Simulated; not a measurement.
Take PbTe in the rock salt structure (space group Fm-3m, No. 225; a = 6.4424 Å) as the base. Axes: x, y, z lie along the cube axes.

Now apply this change: biaxial strain +0.80 %, plane normal [001], relaxed out of plane (Cartesian); in-plane vectors clamped, the third vector and the atoms free.

Levels (PAW, earlier PAW set): PBEsol (420 eV, no SOC); r2SCAN (500 eV, no SOC); HSE06 (420 eV, scalar-relativistic without spin-orbit coupling); PBEsol+SOC (420 eV, spin-orbit coupling included); HSE06+SOC (420 eV, with spin-orbit coupling).

One geometry, relaxed with PBEsol, under each level:

```tsv
level	band gap	lowest conduction level above the VBM at special points	pressure
PBEsol	0.68 eV	N 0.68 eV; G 1.65 eV; R 1.65 eV; P 1.68 eV	-0.65 GPa
r2SCAN	1.03 eV	N 1.03 eV; G 1.89 eV; R 1.89 eV; P 1.93 eV	1.25 GPa
HSE06	1.13 eV	N 1.13 eV; G 2.11 eV; R 2.11 eV; Γ 4.67 eV	–
PBEsol+SOC	0.12 eV	N 0.12 eV; G 1.51 eV; R 1.51 eV; P 1.54 eV	-0.86 GPa
HSE06+SOC	0.18 eV	N 0.18 eV; G 1.81 eV; R 1.81 eV; Γ 3.03 eV	–
```

Single points use the geometry relaxed with PBEsol. Their cutoffs differ, which shifts pressures a little. HSE06 was sampled on its mesh, a few special points and the semilocal edge points, so its gap is an upper bound. Differences between runs with and without spin-orbit coupling are approximate. The gaps are printed without a sign for the band order: in PBEsol+SOC the valence and conduction edges at N are probably inverted, as semilocal functionals with spin-orbit coupling tend to do in lead chalcogenides, so its 0.12 eV shouldn't be read as a normal gap close to that of HSE06+SOC. The band characters were not checked. Spin-orbit coupling, missing from the scalar runs, can matter with Pb and Te. Whether these cells are dynamically stable was not tested. The zero or small gap of PbTe under biaxial strain +0.80 %, plane normal [001], relaxed out of plane can change with the level of theory. Labels are those of the standard path for the cell's own space group.
